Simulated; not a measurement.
The structure below was relaxed with PBEsol (PAW; 420 eV plane waves; no spin-orbit coupling), earlier PAW set.

```
CELL_PARAMETERS angstrom
      2.32469     1.34216     4.79426
     -2.32469     1.34216     4.79426
      0.00000    -2.68432     4.79426
ATOMIC_POSITIONS crystal
  H  0.74200 0.74200 0.74200
  H  0.24200 0.24200 0.24200
  Nb 0.97916 0.97916 0.97916
  Nb 0.47916 0.47916 0.47916
  O  0.55363 0.92927 0.24565
  O  0.92927 0.24565 0.55363
  O  0.24565 0.55363 0.92927
  O  0.74565 0.42927 0.05363
  O  0.42927 0.05363 0.74565
  O  0.05363 0.74565 0.42927
```

**Question.** Find the space group and the Wyckoff positions.

**Answer.** Space group R3c, hexagonal axes (No. 161); a = 4.649 Å, b = 4.649 Å, c = 14.383 Å, α = 90.00°, β = 90.00°, γ = 120.00°

| atom | site | symmetry | x | y | z |
|---|---|---|---|---|---|
| H | 6a | 3. | 0.0000 | 0.0000 | 0.2580 |
| Nb | 6a | 3. | 0.0000 | 0.0000 | 0.0208 |
| O | 18b | 1 | 0.3559 | 0.0198 | 0.0905 |

**Question.** Describe the coordination.

**Answer.** The crystal has 30 atoms in its conventional cell. Conventional cell: a = 4.649 Å, b = 4.649 Å, c = 14.383 Å, α = 90.00°, β = 90.00°, γ = 120.00°. H sees no neighbour by this rule: its nearest atoms are 3 O at 1.452 Å, much farther than in a normal O–H bond, since H sits on the threefold axis and can't move towards one O without breaking the R3c symmetry. Nb has 3 O at 1.897 Å and 3 O at 2.117 Å (octahedral). O has 1 Nb at 1.897 Å and 1 Nb at 2.117 Å (bent). (Neighbours: up to the widest gap in distance over summed covalent radii, below 1.35, at either atom; cation-cation and far metal-metal contacts left out.)

Whether these cells are dynamically stable was not tested. The cell was made from LiNbO3 by this change: Li → H; the result is a hypothetical phase, not in the database extracts checked.
